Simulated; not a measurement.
Take GaP in the zinc blende structure (space group F-43m, No. 216; a = 5.452 Å) as the base.

Level of theory: r2SCAN, PAW, 500 eV (no SOC), earlier PAW set.

One change was made to it. Results:

```csv
quantity,base,after
shortest interatomic distance,2.361 Å,2.537 Å
band gap,1.85 eV,zero
density,4.13 g/cm³,3.19 g/cm³
```

Question: Name the change that was made.
A) P → W
B) P → Al
C) P → N

Answer: B, P → Al. For comparison, the shortest interatomic distance in the other runs: P → N gives 1.948 Å; P → W gives 2.460 Å.

Stability against distortions was not tested. As relaxed here, AlGa and GaW are hypothetical phases, not in the database extracts checked. All final runs are without spin polarisation. An odd electron count without spin: GaW. GaW has a high density of states at the Fermi level and may be magnetic at this level. This is not the structure that GaN has at room temperature and ambient pressure.
